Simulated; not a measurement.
Adsorption energy and surface dipole of H on the 1x1 (100) surface of rock-salt TiC (cut with top plane C + Ti), one in a 2x1 cell, started at the site 'top C', worked from the runs' numbers; total energies count from the potentials' own zero.

Host crystal: rock-salt TiC, a metal or without a clear band gap (PBE).

All values below come from PBE (plane waves to 420 eV, PAW).

Slab: 17 atoms, 6.6 Å thick at the start under the adsorbate (thin: gaps and levels are the slab's own); k 5x10x1, smearing 0.1 eV, dipole-corrected; 8 atoms held, the rest relaxed; symmetry of the start imposed; no spin, no spin-orbit, no U, no dispersion correction. At the end it is bonded to C. In PBE it is, or lies within 0.03 eV of, the lowest of the starts that converged.

```csv
quantity,value
slab with the adsorbate,-22030.561 eV
"clean slab, same cell and mesh",-22014.297 eV
"reference, ½ H2(g)",-15.872 eV
area of the cell,18.78 Å²
change of the step from the bottom to the top vacuum level,-1.343 eV
```

**Question.** What is the adsorption energy against this reference?

**Answer.** E(slab + adsorbate) − E(slab) − E(reference) = -0.39 eV, so in this state the adsorbate is more stable than in the reference, at a coverage of 5.33 a nm².

**Question.** What dipole does adsorption add to the slab along the outward normal (Helmholtz relation, ε₀ = 0.005526 e/(V·Å))?

**Answer.** p = −ε₀·A·ΔV = 0.139 e·Å = 0.67 D; its positive end points to the vacuum, which lowers the vacuum level.
